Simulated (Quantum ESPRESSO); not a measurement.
Troubleshooting Quantum ESPRESSO: a failed run on MoTe2 (P1, 6 atoms in the cell). The aim is a self-consistent single point with DFT, PBEsol, plane waves, PSlibrary PAW (PBE) pseudopotentials.

Cell that was meant: a = 3.5200 Å, b = 3.5200 Å, c = 13.9600 Å, α = 90.00°, β = 90.00°, γ = 120.00°.

Part of the input:

```fortran
   occupations = 'smearing'
   smearing = 'fermi-dirac'
   degauss = 0.00147
   nbnd = 25
   input_dft = 'pbesol'
/
&electrons
```

The program printed (abridged):

```
     file Te.pbe-n-kjpaw_psl.1.0.0.UPF: wavefunction(s)  5S 5P renormalized
     file Mo.pbe-spn-kjpaw_psl.1.0.0.UPF: wavefunction(s)  4S 4D renormalized

 %%%%%%%%%%%%%%%%%%%%%%%%%%%%%%%%%%%%%%%%%%%%%%%%%%%%%%%%%%%%%%%%%%%%%%%%%%%%%%
     Error in routine setup (1):
     too few bands
 %%%%%%%%%%%%%%%%%%%%%%%%%%%%%%%%%%%%%%%%%%%%%%%%%%%%%%%%%%%%%%%%%%%%%%%%%%%%%%

     stopping ...
```

### Question
Read the log: what does the program object to, and what is the fix?

### Answer
The fault is too few bands; here the program stops on it instead of giving results. To fix it, raise the band count or leave it to the default. The program stopped before any SCF iteration.

The sound input it was made from differs as follows (other fixes are possible):
```diff
-   nbnd = 25
```

With that input, the run converged in 19 iterations: free energy E − TS -29208.7442 eV; top of the valence band (on the code's own zero) 9.94 eV; gap on the k-point mesh 0.65 eV; pressure 0.54 GPa; largest force (vector length) 1.184 eV/Å (DFT, PBEsol, plane waves, PSlibrary PAW (PBE) pseudopotentials).

On the sound input: the starting cell has typed, rounded lattice constants, without a prior relaxation at this level. Its atoms were displaced at random from the sites of space group no. 194. Spin-orbit coupling is off. Forces in this geometry exceed 1 eV/Å.
